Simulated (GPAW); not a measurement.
# What a tighter setting buys: kpts, YN (Fm-3m, 2 atoms in the cell)

```yaml
crystal:
  lattice:
    - [0.00000, 2.48949, 2.48949]
    - [2.48949, 0.00000, 2.48949]
    - [2.48949, 2.48949, 0.00000]
  atoms:
    - { symbol: Y, position: [0.00000, 0.00000, 0.00000] }
    - { symbol: N, position: [0.50000, 0.50000, 0.50000] }
```

Method: PBE, GPAW PAW datasets PBE (gpaw-data 1.0.1) (plane waves; GPAW).

Base settings: mode = pw; ecut = 900 eV; xc = PBE; kpts = 11 11 11; mesh shift (steps) = 0 0 0; occupations.name = methfessel-paxton; occupations.width = 0.1 eV; occupations.order = 0; nbands = -4; convergence.forces = 0.001 eV/Å.

Misses are taken against the tightest run, 28 28 28, which need not be fully converged itself. The energy is the free energy per atom.

The count of work is k-points × plane waves × bands × iterations; it is no time, and leaves out set-up, grids and terms that scale otherwise. Core times come from one kind of shared machine and are given to one figure; runs under 30 s give none.

The starting cell comes from a database of computed structures (which also holds hypothetical and non-ambient phases and stackings), without a prior relaxation at this level. Its lattice was rescaled by a random factor within 2.5 % of one.

| kpts | energy less reference (meV/atom) | count of work / reference | core time / reference (rough) |
|---|---|---|---|
| 1 1 1 | 6880.86 | 0.0011 | – |
| 2 2 2 | 503.99 | 0.0027 | – |
| 3 3 3 | 94.46 | 0.0040 | – |
| 4 4 4 | 26.08 | 0.0060 | – |
| 5 5 5 | 9.24 | 0.0085 | – |
| 6 6 6 | 3.71 | 0.014 | – |
| 8 8 8 | 0.81 | 0.029 | – |
| 9 9 9 | 0.42 | 0.034 | – |
| 11 11 11 | 0.12 | 0.067 | 0.08 |
| 13 13 13 | 0.04 | 0.13 | 0.1 |
| 15 15 15 | 0.02 | 0.24 | 0.2 |
| 18 18 18 | 0.00 | 0.33 | 0.4 |
| 22 22 22 | 0.00 | 0.67 | 0.7 |
| 28 28 28 | 0.00 | 1.0 | 1 |

Coarsest setting among those run that, with all tighter ones, holds the energy within 5 meV/atom of the reference: 6 6 6, off by 3.7 meV/atom; it needs 0.014 of the reference's count of work.

Coarsest setting among those run that, with all tighter ones, holds the energy within 0.5 meV/atom of the reference: 9 9 9, off by 0.42 meV/atom; it needs 0.034 of the reference's count of work.

The step from 1 1 1 to 4 4 4: it takes the miss in the energy from 6900 to 26 meV/atom, for 5.6 times the count of work.
